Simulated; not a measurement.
## Response to strain in Li

The parent structure is Li in the bcc (W type) structure (space group Im-3m, No. 229; a = 3.435 Å; relaxed with 0.1 eV smearing). Axes: x, y, z lie along the cube axes.

Strains are applied to the cell and any free atomic positions relax; under biaxial strain the out-of-plane vector relaxes too.

Levels (PAW, earlier PAW set): PBE (420 eV, scalar-relativistic without spin-orbit coupling); r2SCAN (500 eV, scalar-relativistic without spin-orbit coupling).

The base cell above is that of PBE; each level relaxes its own structures.

Notes on the quantities. energy relative to the base: free energy F.

```tsv
case	energy relative to the base, PBE	energy relative to the base, r2SCAN
biaxial strain −2.19 %, plane normal [001], relaxed out of plane	+0.1 meV/atom	+0.2 meV/atom
biaxial strain +0.68 %, plane normal [001], relaxed out of plane	0.0 meV/atom	0.0 meV/atom
biaxial strain +0.76 %, plane normal [001], relaxed out of plane	0.0 meV/atom	0.0 meV/atom
biaxial strain −0.46 %, plane normal [111], relaxed out of plane	+0.1 meV/atom	+0.1 meV/atom
isotropic strain +5.60 %	+22 meV/atom	+21 meV/atom
uniaxial strain ε_yy = −5.68 %	+3.4 meV/atom	+3.3 meV/atom
uniaxial strain ε_yy = −1.11 %	+0.1 meV/atom	+0.1 meV/atom
uniaxial strain ε_yy = −0.74 %	+0.1 meV/atom	+0.1 meV/atom
strain tensor (xx, yy, zz, yz, xz, xy) = (+0.32, −1.71, +0.12, +0.86, −0.48, −0.10) %	+0.5 meV/atom	+0.5 meV/atom
tensor shear ε_xz = +0.63 %	+0.1 meV/atom	+0.1 meV/atom
strain tensor (xx, yy, zz, yz, xz, xy) = (−0.06, +2.07, −1.02, −0.02, +1.14, −0.85) %	+0.7 meV/atom	+0.7 meV/atom
```

The two levels differ by at most about 0.6 meV/atom. Near ties aside, they put the cases in the same order.

No phonon test of stability was made.
